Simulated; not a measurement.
LiH (rock salt), {100} plane, cut in the gap of 2.00 Å between HLi and HLi layers, slip along 1/2<110>. One fault in a tilted cell, atoms relaxed along the normal alone, height held. The relaxation kept the symmetry of its start, so a lower minimum of less symmetry isn't excluded. Γ-centred 9×9×2 mesh, Fermi-Dirac smearing of 0.05 eV. On the geometry relaxed with PBE (plane waves, PAW), PBE's highest fault energy of the shifts 1/6, 1/3, 1/2 and 2/3 is 0.75 J/m². No spin-orbit coupling.

**Question.** What does r2SCAN give on the same geometry, and which way does PBE differ? What does the single point cost against one with a GGA (PBEsol)?

**Answer.** 0.79 J/m²: PBE lies below it by 5 %. The others differ from it by -10 % (LDA), -4 % (PBEsol). A single point costs under twice PBEsol's. r2SCAN is a yardstick, not the exact value, and runs at PBE's lattice, where the bulk stands at -2.7 GPa in LDA, -0.7 GPa in PBEsol, 0.0 GPa in r2SCAN.
